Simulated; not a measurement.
We look at the energy change on adding Ni4 to slab B from Ni (fcc). Reaction: cell B + 4 Ni (fcc) → cell A. Negative: the products are lower in energy.

Cell A: a stack of composition Cu36Ni4 built on Cu (fcc, Fm-3m) (100), with 36 atoms on that crystal's sites, 40 atoms, square cell of 5.13 Å (26.4 Å²), symmetry P4mm within 0.02 Å, 16.1 Å thick under 16 Å of vacuum, in-plane vectors held at the crystal's, which may strain the added film; planes from bottom to top: Cu4 × 9 | Ni4, its two faces unlike (dipole correction applied); against B it holds Ni4 more, on a cell with four atoms a plane; spin state with PBE: parallel moments, net moment 2.0 μB a cell, k-point mesh 7×7×1.
```xyz
40
Lattice="5.1334 0.0000 0.0000 0.0000 5.1334 0.0000 0.0000 0.0000 32.2646" Properties=species:S:1:pos:R:3 pbc="T T T"
Cu     0.0000     0.0000     8.0739
Cu     2.5667     0.0000     8.0739
Cu     0.0000     2.5667     8.0739
Cu     2.5667     2.5667     8.0739
Cu     1.2833     1.2833     9.8312
Cu     3.8500     1.2833     9.8312
Cu     1.2833     3.8500     9.8312
Cu     3.8500     3.8500     9.8312
Cu     0.0000     0.0000    11.6484
Cu     2.5667     0.0000    11.6484
Cu     0.0000     2.5667    11.6484
Cu     2.5667     2.5667    11.6484
Cu     1.2833     1.2833    13.4583
Cu     3.8500     1.2833    13.4583
Cu     1.2833     3.8500    13.4583
Cu     3.8500     3.8500    13.4583
Cu     0.0000     0.0000    15.2636
Cu     2.5667     0.0000    15.2636
Cu     0.0000     2.5667    15.2636
Cu     2.5667     2.5667    15.2636
Cu     1.2833     1.2833    17.0692
Cu     3.8500     1.2833    17.0692
Cu     1.2833     3.8500    17.0692
Cu     3.8500     3.8500    17.0692
Cu     0.0000     0.0000    18.8737
Cu     2.5667     0.0000    18.8737
Cu     0.0000     2.5667    18.8737
Cu     2.5667     2.5667    18.8737
Cu     1.2833     1.2833    20.6807
Cu     3.8500     1.2833    20.6807
Cu     1.2833     3.8500    20.6807
Cu     3.8500     3.8500    20.6807
Cu     0.0000     0.0000    22.4970
Cu     2.5667     0.0000    22.4970
Cu     0.0000     2.5667    22.4970
Cu     2.5667     2.5667    22.4970
Ni     1.2833     1.2833    24.2058
Ni     3.8500     1.2833    24.2058
Ni     1.2833     3.8500    24.2058
Ni     3.8500     3.8500    24.2058
```

Cell B: a slab of Cu (fcc, Fm-3m) cut along (100), 36 atoms, square cell of 5.13 Å (26.4 Å²), symmetry P4/mmm within 0.02 Å, 14.4 Å thick under 16 Å of vacuum, in-plane vectors held at the crystal's; planes from bottom to top: Cu4 × 9; all atoms within 0.5 Å of the crystal's sites, so no reconstruction; spin state with PBE: run without spin, k-point mesh 7×7×1.
```
Cu
1.0
    5.13338     0.00000     0.00000
    0.00000     5.13338     0.00000
    0.00000     0.00000    30.51940
Cu
36
Direct
  0.00000   0.00000   0.26380
  0.50000   0.00000   0.26380
  0.00000   0.50000   0.26380
  0.50000   0.50000   0.26380
  0.25000   0.25000   0.32152
  0.75000   0.25000   0.32152
  0.25000   0.75000   0.32152
  0.75000   0.75000   0.32152
  0.00000   0.00000   0.38125
  0.50000   0.00000   0.38125
  0.00000   0.50000   0.38125
  0.50000   0.50000   0.38125
  0.25000   0.25000   0.44065
  0.75000   0.25000   0.44065
  0.25000   0.75000   0.44065
  0.75000   0.75000   0.44065
  0.00000   0.00000   0.50000
  0.50000   0.00000   0.50000
  0.00000   0.50000   0.50000
  0.50000   0.50000   0.50000
  0.25000   0.25000   0.55935
  0.75000   0.25000   0.55935
  0.25000   0.75000   0.55935
  0.75000   0.75000   0.55935
  0.00000   0.00000   0.61875
  0.50000   0.00000   0.61875
  0.00000   0.50000   0.61875
  0.50000   0.50000   0.61875
  0.25000   0.25000   0.67848
  0.75000   0.25000   0.67848
  0.25000   0.75000   0.67848
  0.75000   0.75000   0.67848
  0.00000   0.00000   0.73620
  0.50000   0.00000   0.73620
  0.00000   0.50000   0.73620
  0.50000   0.50000   0.73620
```

Reference: Ni (fcc, Fm-3m), 1 atom in the cell; spin state with PBE: net moment 0.6 μB a cell, k-point mesh 30×30×30 on the run's own vectors. Conventional cell: a = b = c = 3.5208 Å, α = β = γ = 90.00°.

All numbers come from an electronic-structure code, plane waves with PAW, the program's default PAW set, cutoff 420 eV, 500 eV for r2SCAN. The structures are at rest with PBE, within the held lattices; other levels are single points on them. Neutral cells; Fermi-Dirac smearing of at most 0.10 eV in the solids, energies taken to zero width. The lattices are those relaxed with PBE or held as stated, so at other levels the solids can be strained, which adds to the spread. Larger cells are relaxed from a start prepared with the learned potential CHGNet, on a coarser mesh till forces fall under 0.03 eV/Å, which some starts already meet. A dispersion term (D3(BJ), or D4 for r2SCAN) was computed beside these levels and is taken off wherever the name lacks it. Nuclei at rest; no vibrational terms. No structure search was made; lower ones may exist. Spin states are those reached from the starting moments, not proven ground states. No correction for cell size. The state moves with the level: A has a net moment of 3.2 μB with r2SCAN and 2.0 μB with PBE. Cell A has symmetry P4mm within 0.02 Å and got no random move, so less symmetric positions, which may lie lower, weren't tried.

### Question
What value does PBE give?

### Answer
1.67 eV, for cell B + 4 Ni (fcc) → cell A.

### Question
List the value at the remaining levels and say how far they part.

### Answer
| Method | value (eV) | less PBE |
|---|---|---|
| r2SCAN | 1.64 | -0.03 |

The levels shown span only 0.03 eV, too little to tell them apart.
